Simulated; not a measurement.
Start from BP in the zinc blende structure (space group F-43m, No. 216; a = 4.5483 Å). Axes: x, y, z lie along the cube axes.

Level of theory: PBE (PAW, without spin-orbit coupling), earlier PAW set.

Strains are applied to the cell and any free atomic positions relax; under biaxial strain the out-of-plane vector relaxes too; under stress the whole cell relaxes.

One change was made to it. Results:

```json
[
 {"quantity": "valence-band top at Γ (three highest levels, from the VBM)", "base": "0.00, 0.00, 0.00 eV", "after": "0.00, 0.00, -0.07 eV"},
 {"quantity": "smallest direct gap", "base": "3.39 eV", "after": "3.35 eV"},
 {"quantity": "volume per atom", "base": "11.76 Å³", "after": "11.81 Å³"}
]
```

Task: Which of these changes matches the shifts?
(A) uniaxial strain ε_zz = −1.63 %
(B) biaxial strain +1.79 %, plane normal [001], relaxed out of plane
(C) uniaxial stress, 2 GPa tension along z

Result: C, uniaxial stress, 2 GPa tension along z. For comparison, the valence-band top at Γ in the other runs: uniaxial strain ε_zz = −1.63 % gives 0.00, -0.16, -0.16 eV; biaxial strain +1.79 %, plane normal [001], relaxed out of plane gives 0.00, -0.24, -0.24 eV.

Gaps are Kohn–Sham eigenvalue differences; semilocal functionals usually give less than the measured gap. Beyond what the load breaks, stability against distortions was not tested.
